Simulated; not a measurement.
## Competing hops of interstitial H in CaS (Fm-3m), charge state +1

Defect: interstitial H in CaS (Fm-3m), charge state +1. Computed with PBE, PAW (plane waves to 420 eV).

Cell of 64 host sites held at the relaxed PBE lattice; the Γ point alone; Fermi-Dirac width 0.01 eV, spin-restricted; finite-size errors left in. Energies are static. The charge state is imposed; whether it is stable for some Fermi level was not computed. Sites that were not tried may lie lower.

Barriers: single points on a 2×2×2 k-point mesh shifted by half a step at the bands' geometries.

| Route | Start site over the lowest site run (eV) | Hop (Å) | Forward barrier (eV) | Backward barrier (eV) | Neighbours at the start | Neighbours at the saddle | Saddle order | Forward, on the band's own sampling (eV) |
|---|---|---|---|---|---|---|---|---|
| H moves alone to another site | 0.00 | 1.64 | 0.21 | 0.18 | S at 1.37 Å | 2 S at 1.70 Å | not checked, on a symmetry element | 0.19 |

Paths come from climbing-image nudged elastic band runs.  A band can be held on a symmetry element, so unchecked saddle points there may be too high. A further band (H moves alone to another site, 1.59 Å) gave 0.029 eV forward on its own sampling, 0.029 eV above the lowest site run, but it is nearly flat, so it is not taken as a result. A further band (H moves alone to another site, 2.39 Å) gave 0.19 eV forward on its own sampling, 0.19 eV above the lowest site run, but its whole barrier lies in one image, so it is not taken as a result. 1 more band(s) gave no usable saddle point.

The whole set of runs took around 1.3 core-hours (rough).
